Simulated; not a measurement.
## Step by step: formation energy of Si2N2O (Cmc2₁) from the elements

This concerns the formation energy of Si2N2O (Cmc2₁) from the elements. Reaction: 2 Si (diamond) + 1/2 O2 (gas) + N2 (gas) → Si2N2O (Cmc2₁). A negative value means that the right-hand side lies lower. The value is per atom of the solid.

Si2N2O (Cmc2₁), 10 atoms in the cell. Conventional cell: a = 8.963 Å, b = 5.548 Å, c = 4.896 Å, α = 90.00°, β = 90.00°, γ = 90.00°.

Method: PAW, neutral cells at 0 K with nuclei at rest, on structures from PBE. The program runs with its PAW set soft_1. Other levels take these structures. The lattices are those relaxed with PBE, so at other levels the solids can be strained, which adds to the spread. A dispersion term (D3(BJ), or D4 for r2SCAN) was computed beside these levels and is taken off wherever the name lacks it. Space groups of crystals are read within 0.01 Å.

Total energies of the cells in eV, at zero smearing width. They compare only within one column; the weights balance every element.

```tsv
cell	atoms	weight	PBE	PBEsol
Si2N2O (Cmc2₁)	10	+1	-5225.32386	-5133.74456
Si (diamond)	2	−2	-1271.62301	-1242.98323
O2 (gas)	2	−1	-1129.95062	-1116.58054
N2 (gas)	2	−2	-768.03289	-756.95268
```

PBE: (-5225.32386) − 2 × (-1271.62301) − (-1129.95062) − 2 × (-768.03289) = -16.061 eV; dividing by 10 atoms gives -1.61 eV/atom.

PBEsol: (-5133.74456) − 2 × (-1242.98323) − (-1116.58054) − 2 × (-756.95268) = -17.292 eV; dividing by 10 atoms gives -1.73 eV/atom.

What follows from the PBE value: A formula unit of Si2N2O has 5 atoms, so it forms with -1.6061 × 5 = -8.030 eV, or -774.8 kJ/mol at 96.485 kJ/mol per eV.
